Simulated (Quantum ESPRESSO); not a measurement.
Worked example: self-consistent single point of BaTe (Fm-3m, 2 atoms in the cell) in Quantum ESPRESSO

Method of the run: PBE, PSlibrary ultrasoft (PBE) pseudopotentials (plane waves; Quantum ESPRESSO).

Input:

```fortran
&control
 calculation = 'scf'
 prefix = 'pwscf'
 outdir = './out'
 pseudo_dir = './'
 tprnfor = .true.
 tstress = .true.
/
&system
 ibrav = 0
 nat = 2
 ntyp = 2
 ecutwfc = 45
 ecutrho = 270
 occupations = 'smearing'
 smearing = 'fermi-dirac'
 degauss = 0.0036749
/
&electrons
 conv_thr = 1.0d-10
/
ATOMIC_SPECIES
Ba   137.3270  Ba.pbe-spn-rrkjus_psl.1.0.0.UPF
Te   127.6000  Te.pbe-n-rrkjus_psl.1.0.0.UPF
ATOMIC_POSITIONS angstrom
Ba    0.0000000000    0.0000000000    0.0000000000
Te    3.4665770000    3.4665770000    3.4665770000
K_POINTS automatic
6 6 6  0 0 0
CELL_PARAMETERS bohr
   0.0000000000     6.5508811199     6.5508811199
   6.5508811199     0.0000000000     6.5508811199
   6.5508811199     6.5508811199     0.0000000000
```

Log, with long lists cut:

```
     file Ba.pbe-spn-rrkjus_psl.1.0.0.UPF: wavefunction(s)  5S 6S renormalized
     file Te.pbe-n-rrkjus_psl.1.0.0.UPF: wavefunction(s)  5S renormalized
     Message from routine setup:
     using ibrav=0 with symmetry is DISCOURAGED, use correct ibrav instead
     G-vector sticks info
     --------------------
     sticks:   dense  smooth     PW     G-vecs:    dense   smooth      PW
     Sum        1597    1069    313                42087    22995    3719

     bravais-lattice index     =            0
     lattice parameter (alat)  =       9.2643  a.u.
     unit-cell volume          =     562.2496 (a.u.)^3
     number of atoms/cell      =            2
     number of atomic types    =            2
     number of electrons       =        16.00
     number of Kohn-Sham states=           12
     kinetic-energy cutoff     =      45.0000  Ry
     charge density cutoff     =     270.0000  Ry
     scf convergence threshold =      1.0E-10
     mixing beta               =       0.7000
     number of iterations used =            8  plain     mixing
     Exchange-correlation= PBE
                           (   1   4   3   4   0   0   0)

     crystal axes: (cart. coord. in units of alat)
               a(1) = (   0.000000   0.707107   0.707107 )
               a(2) = (   0.707107   0.000000   0.707107 )
               a(3) = (   0.707107   0.707107   0.000000 )

     reciprocal axes: (cart. coord. in units 2 pi/alat)
               b(1) = ( -0.707107  0.707107  0.707107 )
               b(2) = (  0.707107 -0.707107  0.707107 )
               b(3) = (  0.707107  0.707107 -0.707107 )

     ./Ba.pbe-spn-rrkjus_psl.1.0.0.UPF
     Pseudo is Ultrasoft + core correction, Zval = 10.0
     Using radial grid of 1251 points,  7 beta functions with:
     Q(r) pseudized with 0 coefficients

     ./Te.pbe-n-rrkjus_psl.1.0.0.UPF
     Pseudo is Ultrasoft + core correction, Zval =  6.0
     Using radial grid of 1245 points,  6 beta functions with:
     Q(r) pseudized with 0 coefficients

     atomic species   valence    mass     pseudopotential
     Ba               10.00   137.32700     Ba( 1.00)
     Te                6.00   127.60000     Te( 1.00)

     48 Sym. Ops., with inversion, found

   Cartesian axes

     site n.     atom                  positions (alat units)
         1        Ba     tau(   1) = (   0.0000000   0.0000000   0.0000000  )
         2        Te     tau(   2) = (   0.7071068   0.7071068   0.7071068  )

     number of k points=    16  Fermi-Dirac smearing, width (Ry)=  0.0037
                       cart. coord. in units 2pi/alat
        k(    1) = (   0.0000000   0.0000000   0.0000000), wk =   0.0092593
        k(    2) = (   0.1178511   0.1178511  -0.1178511), wk =   0.0740741
        k(    3) = (   0.2357023   0.2357023  -0.2357023), wk =   0.0740741
   [... 13 lines left out ...]

     Dense  grid:    42087 G-vectors     FFT dimensions: (  50,  50,  50)

     Smooth grid:    22995 G-vectors     FFT dimensions: (  40,  40,  40)

     Initial potential from superposition of free atoms

     starting charge      15.9832, renormalised to      16.0000

     Self-consistent Calculation

     iteration #  1     ecut=    45.00 Ry     beta= 0.70
     Davidson diagonalization with overlap
     ethr =  1.00E-02,  avg # of iterations =  6.7

     Threshold (ethr) on eigenvalues was too large:
     Diagonalizing with lowered threshold

     Davidson diagonalization with overlap
     ethr =  2.63E-04,  avg # of iterations =  5.2

     total energy              =     -91.51371046 Ry
     estimated scf accuracy    <       0.03916377 Ry

     iteration #  2     ecut=    45.00 Ry     beta= 0.70
     Davidson diagonalization with overlap
     ethr =  2.45E-04,  avg # of iterations =  2.4

     total energy              =     -91.52164997 Ry
     estimated scf accuracy    <       0.00681963 Ry

     iteration #  3     ecut=    45.00 Ry     beta= 0.70
     Davidson diagonalization with overlap
     ethr =  4.26E-05,  avg # of iterations =  5.4

     total energy              =     -91.52343374 Ry
     estimated scf accuracy    <       0.00033120 Ry

   [... 5 blocks of this kind left out ...]

     iteration #  9     ecut=    45.00 Ry     beta= 0.70
     Davidson diagonalization with overlap
     ethr =  4.63E-12,  avg # of iterations =  4.4

     total energy              =     -91.52347753 Ry
     estimated scf accuracy    <          1.5E-09 Ry

     iteration # 10     ecut=    45.00 Ry     beta= 0.70
     Davidson diagonalization with overlap
     ethr =  4.63E-12,  avg # of iterations =  2.0

     End of self-consistent calculation

          k = 0.0000 0.0000 0.0000 (  2837 PWs)   bands (ev):

   -21.2942  -6.4439  -6.4439  -6.4439  -3.9502   5.6380   5.6380   5.6380
     8.5624   8.5624   8.5624   8.6745

          k = 0.1179 0.1179-0.1179 (  2836 PWs)   bands (ev):

   -21.2904  -6.5855  -6.4472  -6.4472  -3.7323   4.8182   5.2446   5.2446
     8.6205   8.9097   8.9097   9.7647

   [... 14 blocks of this kind left out ...]

     the Fermi energy is     6.3740 ev

!    total energy              =     -91.52347753 Ry
     estimated scf accuracy    <          8.6E-11 Ry
     smearing contrib. (-TS)   =      -0.00000000 Ry
     internal energy E=F+TS    =     -91.52347753 Ry

     The total energy is F=E-TS. E is the sum of the following terms:
     one-electron contribution =      -6.02698253 Ry
     hartree contribution      =       9.01634682 Ry
     xc contribution           =     -36.93973261 Ry
     ewald contribution        =     -57.57310921 Ry

     convergence has been achieved in  10 iterations

     Forces acting on atoms (cartesian axes, Ry/au):

     atom    1 type  1   force =     0.00000000    0.00000000    0.00000000
     atom    2 type  2   force =     0.00000000   -0.00000000    0.00000000

     Total force =     0.000000     Total SCF correction =     0.000000

          total   stress  (Ry/bohr**3)                   (kbar)     P=       20.29
   0.00013796   0.00000000  -0.00000000           20.29        0.00       -0.00
   0.00000000   0.00013796   0.00000000            0.00       20.29        0.00
   0.00000000   0.00000000   0.00013796            0.00        0.00       20.29

   JOB DONE.
```

The run converged in 10 iterations.

The starting cell comes from a database of computed structures (which also holds hypothetical and non-ambient phases and stackings), without a prior relaxation at this level. Its lattice was rescaled by a random factor within 2.5 % of one.
